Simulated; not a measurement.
Consider the energy of configuration A over configuration B. The value is E(A) − E(B).

Cell A: a slab of Y (hcp, P6₃/mmc) cut along (0001), 37 atoms, hexagonal cell of 10.96 Å (104.0 Å²), symmetry Cm within 0.02 Å, 10.7 Å thick under 16 Å of vacuum, in-plane vectors held at the crystal's; planes from bottom to top: Y9 × 3 | Y8Sn | Y, its two faces unlike (dipole correction applied); added, foreign or displaced atoms, above the top plane and within the planes: YSn bound through Y to 2 Y at 3.48 Å; spin state with PBE: run without spin, k-point mesh 4×4×1.
```xyz
37
Lattice="10.9575 0.0000 0.0000 5.4787 9.4895 0.0000 0.0000 0.0000 26.3595" Properties=species:S:1:pos:R:3 pbc="T T T"
Y     10.9494     2.1135     7.9495
Y      3.6390     2.1088     7.9473
Y      7.2830     2.1156     7.9567
Y     12.7569     5.2797     7.9451
Y      5.4647     5.2800     7.9463
Y      9.1143     5.2876     7.9567
Y     14.5898     8.4544     7.9451
Y      7.2982     8.4467     7.9473
Y     10.9361     8.4474     7.9614
Y     -0.0109    -0.0125    10.7146
Y      3.6360     0.0095    10.7585
Y      7.2769     0.0073    10.7391
Y      1.8316     3.1788    10.7146
Y      5.4570     3.1706    10.7226
Y      9.1180     3.1708    10.7122
Y      3.6190     6.3457    10.6893
Y      7.2876     6.3414    10.7226
Y     10.9371     6.3469    10.7391
Y     10.9637     2.1052    13.5233
Y      3.6408     2.0991    13.6630
Y      7.3199     2.1381    13.5856
Y     12.7612     5.2984    13.6114
Y      5.3845     5.3263    13.5470
Y      9.1133     5.2443    13.5856
Y     14.5758     8.4414    13.6114
Y      7.3075     8.4500    13.6630
Y     10.9464     8.4415    13.7640
Y     -0.0580     0.0769    16.3669
Y      3.6015     0.0294    16.5192
Y      7.3367     0.1955    16.5025
Y      1.7306     3.1749    16.3669
Y      5.4933     3.2552    16.3257
Sn     9.3027     3.0642    16.0194
Y      3.5670     6.3756    16.3732
Y      7.2326     6.2677    16.3257
Y     10.8040     6.2011    16.5025
Y      8.0771     3.7718    18.6035
```

Cell B: a slab of Y (hcp, P6₃/mmc) cut along (0001), 37 atoms, hexagonal cell of 10.96 Å (104.0 Å²), symmetry P3m1 within 0.02 Å, 10.7 Å thick under 16 Å of vacuum, in-plane vectors held at the crystal's; planes from bottom to top: Y9 × 4 | Sn, its two faces unlike (dipole correction applied); added, foreign or displaced atoms, above the top plane: Sn bound to 3 Y at 3.09 Å; spin state with PBE: run without spin, k-point mesh 4×4×1.
```xyz
37
Lattice="10.9575 0.0000 0.0000 5.4787 9.4895 0.0000 0.0000 0.0000 26.6015" Properties=species:S:1:pos:R:3 pbc="T T T"
Y     10.9609     2.1068     7.9376
Y      3.6490     2.1068     7.9376
Y      7.3050     2.1062     7.9371
Y     12.7837     5.2706     7.9448
Y      5.4765     5.2732     7.9371
Y      9.1335     5.2732     7.9371
Y     14.6111     8.4357     7.9448
Y      7.3050     8.4391     7.9376
Y     10.9564     8.4357     7.9448
Y     -0.0021    -0.0012    10.7195
Y      3.6546    -0.0012    10.7195
Y      7.3050    -0.0046    10.7151
Y      1.8262     3.1656    10.7195
Y      5.4764     3.1618    10.7014
Y      9.1336     3.1618    10.7014
Y      3.6485     6.3286    10.7151
Y      7.3050     6.3290    10.7014
Y     10.9614     6.3286    10.7151
Y     10.9679     2.1028    13.5943
Y      3.6421     2.1028    13.5943
Y      7.3050     2.0951    13.5691
Y     12.7837     5.2748    13.6509
Y      5.4669     5.2788    13.5691
Y      9.1431     5.2788    13.5691
Y     14.6075     8.4336    13.6509
Y      7.3050     8.4471    13.5943
Y     10.9600     8.4336    13.6509
Y      0.0055     0.0032    16.3923
Y      3.6470     0.0032    16.3923
Y      7.3050     0.0349    16.4353
Y      1.8262     3.1568    16.3923
Y      5.5436     3.2006    16.3411
Y      9.0664     3.2006    16.3411
Y      3.6828     6.3088    16.4353
Y      7.3050     6.2514    16.3411
Y     10.9272     6.3088    16.4353
Sn     7.3050     4.2175    18.6640
```

All numbers come from an electronic-structure code, plane waves with PAW, the program's default PAW set, cutoff 420 eV, 500 eV for r2SCAN. The structures are at rest with PBE, within the held lattices; other levels are single points on them. Neutral cells; Fermi-Dirac smearing of at most 0.10 eV in the solids, energies taken to zero width. The lattices are those relaxed with PBE, so at other levels the solids can be strained, which adds to the spread. Larger cells are relaxed from a start prepared with the learned potential CHGNet, on a coarser mesh till forces fall under 0.03 eV/Å, which some starts already meet. A dispersion term (D3(BJ), or D4 for r2SCAN) was computed beside these levels and is taken off wherever the name lacks it. The PAW files were made for PBE and serve at the other functionals too. Space groups of crystals are read within 0.01 Å. No zero-point or thermal terms. Cells are local rest points, mostly with their start's symmetry. Spin-orbit coupling is left out. Values are for these cell sizes. Cell A has symmetry Cm within 0.02 Å and got no random move, so less symmetric positions, which may lie lower, weren't tried. Cell B has symmetry P3m1 within 0.02 Å and got no random move, so less symmetric positions, which may lie lower, weren't tried.

Levels: PBE, PBE+D3(BJ), RPBE, r2SCAN, r2SCAN+D4.

Task: Do the levels agree on which is lower?

Result: too close to call: PBE (0.02), PBE+D3(BJ) (0.01), RPBE (0.01); A: r2SCAN (-0.23), r2SCAN+D4 (-0.24) (values in eV; within 0.05 eV of zero counts as too close to call). The levels shown span 0.26 eV, from r2SCAN+D4 (-0.24) to PBE (0.02).
